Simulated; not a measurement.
A computed series for TaSe3: pressure series

Consider TaSe3 (space group P2_1/m, No. 11; a = 9.932 Å, b = 3.457 Å, c = 10.509 Å, α = γ = 90.00°, β = 107.42°; a cell from a computed database, its experimental status unchecked; built of Ta–Se chains that run along b).

Cell and atoms are relaxed at each pressure.

Calculations: unnamed code, PBEsol, PAW, cutoff 420 eV, no spin-orbit coupling.

Notes on the quantities. enthalpy: H = E + PV relative to the base's energy.

```csv
variant,enthalpy,density,shortest interatomic distance
base,–,8.06 g/cm³,4.874 bohr
pressure 0.3 GPa,+0.04 eV/atom,8.14 g/cm³,4.871 bohr
pressure 0.7 GPa,+0.09 eV/atom,8.23 g/cm³,4.868 bohr
pressure 1.5 GPa,+0.20 eV/atom,8.39 g/cm³,4.860 bohr
```

Load acts through the strain it causes; cell and atoms are relaxed under it. No phonon test of stability was made. All final runs are without spin polarisation. No dispersion term is included in the PBEsol runs.
